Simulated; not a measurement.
**A computed series for Ti3SiC2: response to strain**

Start from Ti₃SiC₂ (space group P6_3/mmc, No. 194; a = 3.073 Å, c = 17.723 Å). Axes: x lies along a and z along c of the hexagonal cell.

Strains are applied to the cell and any free atomic positions relax; under biaxial strain the out-of-plane vector relaxes too; under stress the whole cell relaxes.

Calculations: PBE (PAW; 420 eV plane waves; scalar-relativistic without spin-orbit coupling).

Notes on the quantities. energy relative to the base: free energy F; pressure: mean of the normal stresses, compression positive.

| change | energy relative to the base | pressure | volume per atom |
|---|---|---|---|
| base | 0 meV/atom | 0.0 GPa | 12.08 Å³ |
| biaxial strain +4.63 %, plane normal [001], relaxed out of plane | – | -10.4 GPa | 12.88 Å³ |
| isotropic strain −5.27 % | +0.207 eV/atom | 42.1 GPa | 10.27 Å³ |
| isotropic strain −2.62 % | … | … | 11.15 Å³ |
| isotropic strain +1.22 % | +8.9 meV/atom | -6.2 GPa | 12.52 Å³ |
| isotropic strain +2.45 % | +34 meV/atom | -11.4 GPa | 12.99 Å³ |
| uniaxial strain ε_yy = −5.75 % | +50 meV/atom | 12.5 GPa | 11.38 Å³ |
| uniaxial strain ε_zz = +0.49 % | … | -0.9 GPa | 12.14 Å³ |
| uniaxial stress, 1 GPa compression along x | +0.1 meV/atom | – | 12.05 Å³ |

Question: What belongs in the blanks?

Answer: 
- isotropic strain −2.62 %, energy relative to the base: +47 meV/atom
- isotropic strain −2.62 %, pressure: 17.4 GPa
- uniaxial strain ε_zz = +0.49 %, energy relative to the base: +0.3 meV/atom

Without a gap, meshes like the base's 14×14×3 leave anisotropic stresses uncertain by several tenths of a GPa, and small strain energies with them. Beyond what the load breaks, stability against distortions was not tested. The final runs are not spin-polarised.
